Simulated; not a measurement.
**Zone-centre phonon calculation of LaBi (F-43m, 2 atoms in the cell) at several settings**

```
CELL_PARAMETERS angstrom
      0.00000     3.82899     3.82899
      3.82899     0.00000     3.82899
      3.82899     3.82899     0.00000
ATOMIC_POSITIONS crystal
  Bi 0.25000 0.25000 0.25000
  La 0.00000 0.00000 0.00000
```

Base: the program with PBE. Its settings: basis.ecutwfc = 420 eV; kpoints.mp_grid.grid = 6 6 6; hamiltonian.xc = pbe; hamiltonian.pseudopotentials = {kind: paw} (the program's default PAW files); scf.occupations.method = methfessel_paxton; scf.occupations.width = 0.272 eV. Starting volume 56.14 Å³ per atom.

Each line gives the change from the base single point and the result:

- scf.convergence.dr2_threshold: default (1e-07 eV) → 0.0001 eV; phonons.method: default → dfpt: zone-centre frequencies (cm⁻¹; negative means imaginary) 0, 0, 0, 93, 93, 93.
- kpoints.mp_grid.grid: 6 6 6 → 3 3 3; scf.convergence.dr2_threshold: left at its default, which is 1e-11 eV in this phonon run; phonons.method: default → dfpt: zone-centre frequencies (cm⁻¹; negative means imaginary) 0, 0, 0, 92, 92, 92.

The starting cell was generated: these elements placed on a structure prototype, without a prior relaxation; it need not be a known phase or ordering of this composition.

Frequencies and response belong to this unrelaxed cell, and polar modes hold no LO-TO splitting.

Left out of this page: 1 run of the series outside the window shown, repeating another row's setting, or not comparable.

Keys are those of the program.
